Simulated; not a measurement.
**A computed series for BaTe: response to strain**

The parent structure is BaTe in the rock salt structure (space group Fm-3m, No. 225; a = 6.941 Å). Axes: x, y, z lie along the cube axes.

Strains are applied to the cell and any free atomic positions relax; under biaxial strain the out-of-plane vector relaxes too.

Calculations: plane-wave PAW DFT at the PBEsol level (unnamed code 420 eV), no SOC.

| variant | electron mass | ratio −ε⊥/ε∥ | band gap |
|---|---|---|---|
| base | 1.3 mₑ along k, 0.26 mₑ across (at X) | – | 1.46 eV |
| biaxial strain −2.50 %, plane normal [111], relaxed out of plane | – | 1.04 | 1.34 eV |
| biaxial strain −1.67 %, plane normal [111], relaxed out of plane | 1.3 mₑ along k, 0.25 mₑ across (at X) | 1.04 | 1.38 eV |
| biaxial strain −1.25 %, plane normal [111], relaxed out of plane | 1.3 mₑ along k, 0.26 mₑ across (at X) | 1.05 | 1.40 eV |
| biaxial strain −0.83 %, plane normal [111], relaxed out of plane | 1.3 mₑ along k, 0.26 mₑ across (at X) | 1.05 | 1.42 eV |
| biaxial strain −0.42 %, plane normal [111], relaxed out of plane | 1.3 mₑ along k, 0.26 mₑ across (at X) | – | 1.44 eV |
| biaxial strain +0.42 %, plane normal [111], relaxed out of plane | 1.3 mₑ along k, 0.26 mₑ across (at X) | – | (withheld) |
| biaxial strain +0.83 %, plane normal [111], relaxed out of plane | 1.3 mₑ along k, 0.26 mₑ across (at X) | (withheld) | 1.44 eV |
| biaxial strain +1.25 %, plane normal [111], relaxed out of plane | 1.3 mₑ along k, 0.26 mₑ across (at X) | 1.07 | 1.43 eV |
| biaxial strain +2.50 %, plane normal [111], relaxed out of plane | – | 1.08 | 1.39 eV |

Q: Fill in the withheld entries from the trend.

A: 
- biaxial strain +0.42 %, plane normal [111], relaxed out of plane, band gap: 1.45 eV
- biaxial strain +0.83 %, plane normal [111], relaxed out of plane, ratio −ε⊥/ε∥: 1.06

With Te present, leaving out spin-orbit coupling can change the band edges. Effective masses come from finite differences of ±0.01 Å⁻¹. Along k means along the line from Γ to the band edge. No phonon test of stability was made.
